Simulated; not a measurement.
```
CELL_PARAMETERS angstrom
     -7.35929    -0.01643    -7.20232
      7.33904     0.02653    -7.18167
     -0.03008   -10.25635     0.00717
ATOMIC_POSITIONS crystal
  Ba 0.45898 0.52499 0.74229
  Ba 0.95167 0.01096 0.75434
  Ba 0.54218 0.48882 0.24647
  Ba 0.03297 0.96166 0.25286
  Ba 0.01955 0.47022 0.25622
  Ba 0.52932 0.97220 0.25384
  Ba 0.97745 0.52579 0.73642
  Ba 0.47573 0.03730 0.74884
  Zr 0.24845 0.25449 0.99701
  Zr 0.76720 0.74638 0.00426
  Zr 0.26909 0.74779 0.01298
  Zr 0.75501 0.26091 0.98932
  Zr 0.26720 0.76153 0.49235
  Zr 0.74854 0.25375 0.48646
  Zr 0.26201 0.26531 0.50080
  Zr 0.75008 0.74382 0.49282
  Se 0.71735 0.71182 0.75107
  Se 0.20713 0.20179 0.74882
  Se 0.28908 0.29104 0.25073
  S  0.76997 0.77945 0.25032
  S  0.21616 0.71262 0.25184
  S  0.70293 0.23118 0.25118
  S  0.78825 0.27804 0.75071
  Se 0.27739 0.78453 0.75046
  Se 0.99608 0.20340 0.05190
  S  0.50088 0.70488 0.03236
  S  0.99923 0.79031 0.97461
  Se 0.49911 0.30014 0.96121
  Se 0.19444 0.50097 0.96140
  Se 0.70129 0.00005 0.97220
  S  0.79479 0.50095 0.03884
  Se 0.29281 0.99999 0.04263
  S  0.78357 0.49865 0.46640
  S  0.29394 0.99849 0.45915
  S  0.21541 0.50023 0.53595
  Se 0.70341 0.99850 0.53350
  Se 0.00053 0.78506 0.52702
  S  0.50045 0.28742 0.54506
  Se 0.99950 0.20817 0.46146
  S  0.50088 0.70638 0.46393
```

Computed with PBE (plane waves to 420 eV, PAW). Scalar-relativistic, without spin–orbit coupling; PBE gaps are too small against experiment. Its k-point mesh 2×2×2, Fermi–Dirac width 0.01 eV.

Task: Give the composition and order of this alloy cell, and its volume, bond lengths and gap.

Result: A 40-atom cell of BaZr(S,Se)3 started in the GdFeO3-type perovskite structure, site fractions S 0.500, Se 0.500, short-range order 0.00 in the first shell of the mixed sites (0 is random, a negative value favours unlike neighbours), space group P1 at the end.
* **volume per atom**: 27.10 Å³
* **Ba–Zr bonds**: 4.363 Å on average, from 4.047 to 4.737 (52)
* **Ba–Se bonds**: 3.414 Å on average, from 3.232 to 4.033 (34)
* **Ba–S bonds**: 3.355 Å on average, from 3.152 to 3.756 (33)
* **Se–Zr bonds**: 2.680 Å on average, from 2.593 to 2.784 (24)
* **check of the structure type**: not passed: over a tenth of the atoms count other neighbours than the ideal type within 1.2 times their shortest bond (scaled by covalent radii), so no mixing enthalpy is given
* **PBE gap over the mesh and listed points off it**: 1.01 eV
